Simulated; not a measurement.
## PbS: uniaxial strain ε_zz = +0.50 %

Start from PbS in the rock salt structure (space group Fm-3m, No. 225; a = 5.975 Å). Axes: x, y, z lie along the cube axes.

One thing is altered: the cell is stretched by 0.50 % along z with no lateral relaxation, atoms relaxed at fixed cell.

Level of theory: plane-wave PAW DFT at the r2SCAN level (unnamed code 500 eV), without spin-orbit coupling. k-mesh 10×10×10 (Γ-centred); smearing 0.05 eV (Fermi–Dirac).

```tsv
quantity	base	changed	shift
space group	Fm-3m (No. 225)	I4/mmm (No. 139)	–
shortest interatomic distance	2.987 Å	2.987 Å	0.000 Å
energy relative to the base (free energy F)	0 meV/atom	+0.3 meV/atom	+0.3 meV/atom
band gap	0.69 eV	0.71 eV	+0.02 eV
gap character	–	direct at N (L in the base's zone)	–
electron mass	0.19 mₑ along k, 0.17 mₑ across (at L)	0.19 mₑ along k, 0.17 mₑ across (at L)	–
hole mass	–	0.24 mₑ along k, 0.13 mₑ across (at L)	–
valley order (the lowest conduction-band minima on the path, energy above the VBM, named in the base's zone)	L along ⟨111⟩ 0.69 eV; a point along ⟨110⟩, about 0.6 Å⁻¹ from Γ 1.58 eV	L along [1-11] 0.71 eV; a point along [1-10], about 0.6 Å⁻¹ from Γ 1.60 eV	–
stress (xx, yy, zz, yz, xz, xy; compression positive)	–	(-0.09, -0.09, -0.68, 0.00, 0.00, 0.00) GPa	–
```

Cost of the whole job for the changed cell (relaxation, final SCF and bands): about 30 core-seconds (a rough figure).

Spin-orbit coupling, missing from the scalar runs, can matter with Pb. Effective masses come from finite differences of ±0.01 Å⁻¹. Along k means along the line from Γ to the band edge. Stability against distortions was not tested. L is named in the base's Brillouin zone; the same point is N in the strained cell's own zone.
